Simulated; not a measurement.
## Several settings converged on Lu (P-3m1, 2 atoms in the cell)

```
CELL_PARAMETERS angstrom
      1.74125    -3.01593     0.00000
      1.74125     3.01593     0.00000
      0.00000     0.00000     5.52225
ATOMIC_POSITIONS crystal
  Lu 0.33333 0.66667 0.25905
  Lu 0.66667 0.33333 0.75000
```

Base method: PBE (plane waves, PAW).

Base settings: basis.ecutwfc = 30.9 Ry; kpoints.mp_grid.grid = 11 11 6; hamiltonian.xc = pbe; hamiltonian.pseudopotentials = {kind: paw} (the program's default PAW files); scf.occupations.method = gaussian; scf.occupations.width = 0.0073 Ry.

The count of work is k-points × plane waves × bands × iterations; it is no time. 

**The width of Fermi-Dirac smearing**

In this ladder: kpoints.mp_grid.grid = 18 18 10; scf.occupations.method = fermi_dirac.

Narrow widths need finer meshes than wide ones, so the last steps can hold mesh noise.

Only quantities that move along the ladder and can be compared are tabulated; pressure and forces are left out, as mesh noise rules them at narrow widths.

| scf.occupations.width | free energy less the last step's (meV/atom) | energy extrapolated to zero width less the last step's (meV/atom) |
|---|---|---|
| 0.0735 Ry | -1958.89 | -31.13 |
| 0.0367 Ry | -524.46 | -49.40 |
| 0.022 Ry | -205.12 | -23.67 |
| 0.0147 Ry | -96.09 | -10.38 |
| 0.0073 Ry | -20.80 | -1.26 |
| 0.0037 Ry | 0.00 | 0.00 |

Widest scf.occupations.width that holds the energy extrapolated to zero width within 2 meV/atom: not settled: the last two steps still differ by 1.3 meV/atom, over half the tolerance, so the ladder does not show it.

Widest scf.occupations.width that holds the free energy within 5 meV/atom: not settled: the last two steps still differ by 21 meV/atom, over half the tolerance, so the ladder does not show it.

The extrapolation to zero width removes most of the smearing's effect on the energy.

**The width of Methfessel-Paxton smearing**

In this ladder: kpoints.mp_grid.grid = 18 18 10; scf.occupations.method = methfessel_paxton.

Narrow widths need finer meshes than wide ones, so the last steps can hold mesh noise.

Only quantities that move along the ladder and can be compared are tabulated; pressure and forces are left out, as mesh noise rules them at narrow widths.

```tsv
scf.occupations.width	free energy less the last step's (meV/atom)
0.0735 Ry	-38.67
0.0367 Ry	-10.11
0.022 Ry	-2.19
0.0147 Ry	-0.69
0.0073 Ry	-0.23
0.0037 Ry	0.00
```

Widest scf.occupations.width that holds the free energy within 0.5 meV/atom of the last step, with all finer ones: 0.0073 Ry; the step before is off by 0.69 meV/atom.

**The mesh under tetrahedron occupations**

In this ladder: scf.occupations.method = tetrahedron; scf.occupations.width = default.

Only quantities that move along the ladder and can be compared are tabulated.

```tsv
kpoints.mp_grid.grid	free energy less the last step's (meV/atom)	pressure (GPa)	count of work / last
5 5 3	18.07	0.44	0.013
6 6 3	-0.39	-0.18	0.020
7 7 4	-5.12	0.18	0.034
9 9 5	0.62	0.22	0.053
11 11 6	-0.25	0.20	0.10
13 13 7	0.28	0.21	0.13
16 16 9	-0.10	0.19	0.28
20 20 11	-0.05	0.18	0.52
25 25 14	0.00	0.18	1.0
```

Coarsest kpoints.mp_grid.grid that holds the pressure within 0.05 GPa of the last step, with all finer ones: 7 7 4, at 0.034 of the last step's count of work; the step before is off by 0.36 GPa.

Coarsest kpoints.mp_grid.grid that holds the free energy within 1 meV/atom of the last step, with all finer ones: 9 9 5, at 0.053 of the last step's count of work; the step before is off by 5.1 meV/atom.

On the base run: the starting cell has typed, rounded lattice constants, without a prior relaxation at this level. Its lattice was rescaled by up to half a per cent. One atom was moved a little off its site on purpose. The program's pressure includes its estimate of the finite-basis (Pulay) stress.

Left out of this page: 4 runs of the series outside the window shown, repeating another row's setting, or not comparable.

Keys are those of the program.
